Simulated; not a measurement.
## How well does each level of theory give the magnetic moment of B20 (FeSi-type) MnSi?

Reference value: 0.4 μB (measured, temperature not stated, ordered moment per Mn, long-wavelength helimagnet; as tabulated in Jeong and Pickett (2004), arXiv:cond-mat/0403442).

```csv
level (code),value (μB),cell (Å³/atom)
LDA,0.64,10.85
PBE,0.98,11.52
revPBE,1.01,11.68
RPBE,[?],11.85
PBE-D3(BJ),[?],11.18
rVV10,[?],11.60
r²SCAN+rVV10,2.18,11.75
HSE06,1.16,11.17
PBE0,1.16,11.14
```

**Question.** What belongs in the gaps?

**Answer.** 
- RPBE, value (μB): 1.02
- PBE-D3(BJ), value (μB): 0.94
- rVV10, value (μB): 0.96

Differences against the reference: LDA +0.24 μB, PBE +0.58 μB, revPBE +0.61 μB, RPBE +0.62 μB, PBE-D3(BJ) +0.54 μB, rVV10 +0.56 μB, r²SCAN+rVV10 +1.78 μB, HSE06 +0.76 μB, PBE0 +0.76 μB.

Of the ranked levels LDA (+0.24 μB) comes nearest. Farthest off among them: r²SCAN+rVV10 (+1.78 μB). All 9 levels lie above the reference. A very large miss is first of all the level's own, though another phase or state, or a fault of the measured value, is possible (r²SCAN+rVV10).

Computed moments are spin moments: for ferromagnetic elements the cell's total per atom, else within a sphere about the site; measured ones can hold an orbital part. Other magnetic orders were not compared. Spin-polarised runs: LDA (parallel moments), PBE (parallel moments), revPBE (parallel moments), RPBE (parallel moments), PBE-D3(BJ) (parallel moments), rVV10 (parallel moments), r²SCAN+rVV10 (parallel moments), HSE06 (parallel moments), PBE0 (parallel moments). Values are at the level's own equilibrium cell; RPBE at the measured cell (atoms relaxed with PBEsol). Cutoffs and k meshes differ between the levels. The program's density-functional and Hartree–Fock values are scalar-relativistic unless marked +SOC, with PAW data made under PBE.

Differences are worked out from the printed values.
